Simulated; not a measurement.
Consider V$_{3}$Si in the A15 (Cr3Si type) structure (space group Pm-3n, No. 223).

```
V3Si
1.0
    4.70117     0.00000     0.00000
    0.00000     4.70117     0.00000
    0.00000     0.00000     4.70117
V Si
6 2
Direct
  0.25000   0.00000   0.50000
  0.75000   0.00000   0.50000
  0.00000   0.50000   0.25000
  0.00000   0.50000   0.75000
  0.50000   0.25000   0.00000
  0.50000   0.75000   0.00000
  0.00000   0.00000   0.00000
  0.50000   0.50000   0.50000
```

Cartesian axes are those of the cell as printed.

The values are results of PBE (PAW; 420 eV plane waves; spin-orbit coupling left out), not measurements.

Base values:

The pressure comes out as 0.0 GPa, the shortest interatomic distance is 2.351 Å and the band gap is zero.

Now apply this change: strain tensor (xx, yy, zz, yz, xz, xy) = (+0.18, +1.13, +0.05, +0.23, +0.77, −1.61) %; the atoms relax in the strained cell.

Q: Predict the new largest internal atomic displacement.

A: The largest internal atomic displacement is 0.032 Å.

Q: Estimate the effect on the energy relative to the base.

A: The energy goes up by 5.0 meV/atom.

Q: What does the calculation give for the pressure after the change?

A: The pressure (mean of the normal stresses, compression positive) goes from zero to -2.4 GPa.

Q: Estimate the effect on the shortest interatomic distance.

A: The shortest interatomic distance decreases by 0.0214 Å to 2.329 Å.

Q: Estimate the effect on the band gap.

A: The band gap stays zero.

Without a gap, meshes like the base's 10×10×10 leave anisotropic stresses uncertain by several tenths of a GPa, and small strain energies with them. Whether these cells are dynamically stable was not tested. Starting moments died away, wholly or in part, for the base; another magnetic solution may exist. All final runs are without spin polarisation.
